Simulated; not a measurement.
**LiF: response to strain**

The reference is LiF in the rock salt structure (space group Fm-3m, No. 225; a = 4.008 Å). Axes: x, y, z lie along the cube axes.

Strains are applied to the cell and any free atomic positions relax; under biaxial strain the out-of-plane vector relaxes too.

Method: PBEsol, PAW, cutoff 420 eV, no spin-orbit coupling.

Notes on the quantities. energy relative to the base: free energy F.

| biaxial strain, plane normal [111], relaxed out of plane (%) | energy relative to the base (meV/atom) |
|---|---|
| 0 | 0.0 |
| 0.42 | ? |
| 0.83 | 0.6 |
| 1.25 | 1.3 |
| 1.67 | 2.3 |
| 2.08 | 3.6 |
| 2.5 | 5.1 |

Q: Fit ΔE = Aε² + Bε³ (ε in %) to the rows shown and predict the withheld row.

A: Least squares on the printed values gives A = 0.862 and B = -0.018 meV/atom (largest residual 0.0 meV/atom); this predicts 0.2 meV/atom, and the run gives 0.1 meV/atom, in agreement.

No phonon test of stability was made.
